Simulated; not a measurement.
**(GaP)6/(GaAs)4 zinc blende (110) superlattice on GaP**

A (110) superlattice of 6 layers of GaP and 4 of GaAs (both in the zinc blende type), in-plane lattice that of GaP; the cell holds Ga10P6As4. Offsets are the edge of GaAs less that of GaP.

Methods: PBE (plane waves to 420 eV, PAW); HSE06 (plane waves to 420 eV, PAW). Geometries and values that name no level are of the first. Spin–orbit coupling is left out; PBE gaps are too small against experiment. Its k-point mesh 8×6×2, Fermi–Dirac width 0.01 eV. HSE06 ran on meshes of its own (5×4×5); its edges and gaps are taken over the mesh and over extra points off it, mostly where PBE has its edges.

The period comes out as 20.00 Å, the in-plane lattice vector is 3.894 Å and the strain of bulk GaAs held on this lattice, in plane and along the normal comes out as -4.16 and -4.19 %, then +2.59 %. The PBE gap of the superlattice over the mesh and listed points off it is 0.81 eV. The valence offset, GaAs less GaP (PBE) comes out as +0.64 eV and the conduction offset, GaAs less GaP (PBE) comes out as -0.63 eV. The valence offset, GaAs less GaP (HSE06 edges on the PBE line-up) comes out as +0.67 eV and the conduction offset, GaAs less GaP (HSE06 edges on the PBE line-up) comes out as -0.50 eV.

```xyz
20
Lattice="3.8939 0.0000 0.0000 0.0000 5.5049 0.0000 0.0000 0.0000 19.9995" Properties=species:S:1:pos:R:3 pbc="T T T"
Ga     0.0000     0.0267     0.0132
P      1.9469     1.3841    -0.0069
Ga     1.9469     2.7727     1.9313
P      0.0000     4.1422     1.9439
Ga     0.0000     0.0169     3.8879
P      1.9469     1.3924     3.8777
Ga     1.9469     2.7694     5.8241
P      0.0000     4.1449     5.8344
Ga     0.0000     0.0203     7.7808
P      1.9469     1.3897     7.7681
Ga     1.9469     2.7792     9.6989
P      0.0000     4.1366     9.7189
Ga     0.0000    -0.0631    11.7056
As     1.9469     1.3870    11.7373
Ga     1.9469     2.6953    13.8250
As     0.0000     4.1367    13.8017
Ga     0.0000    -0.0572    15.8865
As     1.9469     1.3843    15.9099
Ga     1.9469     2.6894    18.0059
As     0.0000     4.1394    17.9742
```
